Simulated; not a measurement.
Starting structure for Ru on the 1x1 (0001) surface of hcp Ru, one in a 2x2 cell, started at the site 'bridge Ru-Ru (span 2.7 Å)'.

```xyz
17
Lattice="5.4428 0.0000 0.0000 -2.7214 4.7136 0.0000 0.0000 0.0000 25.5000" Properties=species:S:1:pos:R:3 pbc="T T T"
Ru     1.3607     0.7856     9.5965
Ru     0.0000     3.1424     9.5965
Ru     4.0821     0.7856     9.5965
Ru     2.7214     3.1424     9.5965
Ru     0.0000     1.5712    11.6704
Ru    -1.3607     3.9280    11.6704
Ru     2.7214     1.5712    11.6704
Ru     1.3607     3.9280    11.6704
Ru     1.3607     0.7856    13.8296
Ru     0.0000     3.1424    13.8296
Ru     4.0821     0.7856    13.8296
Ru     2.7214     3.1424    13.8296
Ru     0.0000     1.5712    15.9035
Ru    -1.3607     3.9280    15.9035
Ru     2.7214     1.5712    15.9035
Ru     1.3607     3.9280    15.9035
Ru     0.6804     0.3928    18.5835
```

Calculation: PBE (plane waves to 420 eV, PAW).

Set-up: 17 atoms, 6.3 Å thick at the start under the adsorbate (thin: gaps and levels are the slab's own); mesh 6x6x1; 0.1 eV smearing; dipole correction on; 8 atoms held, the rest relaxed; symmetry of the start imposed; spin-polarised, no spin-orbit, no U, no dispersion correction. Held atoms (counted from 1): 1, 2, 3, 4, 5, 6, 7, 8.

**Question.** Which atoms move most when this structure relaxes, how far, and what energy is gained?

**Answer.** the energy falls by 2.41 eV. The run ends with a moment of 0.0 μB a cell. At the end it is bonded to 3 Ru. In PBE it is, or lies within 0.03 eV of, the lowest of the starts that converged. Moves over a fifth of the largest (Å, atoms counted from 1):

| atom | Δx | Δy | Δz |
|---|---|---|---|
| Ru17 | 0.68 | 0.39 | -0.93 |

Path of the relaxation:

| step | E − E_final (eV) | largest force component (eV/Å) |
|---|---|---|
| 1 | 2.405 | 2.905 |
| 2 | 1.733 | 2.927 |
| 4 | 0.767 | 1.019 |
| 5 | 0.481 | 0.419 |
| 7 | 0.142 | 0.532 |
| 8 | 0.042 | 0.489 |
| 10 | 0.000 | 0.028 |
| 11 | 0.000 | 0.028 |
